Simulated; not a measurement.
**Pressure series in TlInTe2**

The reference is TlInTe2 (space group I4/mcm, No. 140; a = 8.4029 Å, c = 7.1326 Å).

Cell and atoms are relaxed at each pressure.

Calculations: PBEsol, scalar-relativistic without spin-orbit coupling.

| change | shortest interatomic distance | band gap | density |
|---|---|---|---|
| base | 2.827 Å | 0.27 eV | 7.58 g/cm³ |
| pressure −1 GPa | 2.835 Å | 0.47 eV | 7.25 g/cm³ |
| pressure 0.3 GPa | 2.825 Å | 0.22 eV | 7.66 g/cm³ |
| pressure 0.7 GPa | 2.822 Å | 0.15 eV | 7.77 g/cm³ |
| pressure 1.5 GPa | ? | zero | 7.96 g/cm³ |
| pressure 3 GPa | 2.808 Å | zero | 8.29 g/cm³ |
| pressure 5 GPa | 2.798 Å | zero | 8.65 g/cm³ |
| pressure 7.5 GPa | 2.790 Å | zero | 9.06 g/cm³ |
| pressure 10 GPa | ? | zero | 9.41 g/cm³ |

Q: What belongs in the blanks?

A: 
- pressure 1.5 GPa, shortest interatomic distance: 2.817 Å
- pressure 10 GPa, shortest interatomic distance: 2.783 Å

A case with no gap was solved on a k-mesh chosen for an insulator, which is coarse for it. Spin-orbit coupling, missing from the scalar runs, can matter with Te and Tl. Load acts through the strain it causes; cell and atoms are relaxed under it. Whether these cells are dynamically stable was not tested. Competing high-pressure phases were not computed. The final runs are not spin-polarised. Gaps under 0.05 eV, about the width of the smearing, are given as zero. A zero or small gap of TlInTe2 can be the functional's error rather than a property of the material.
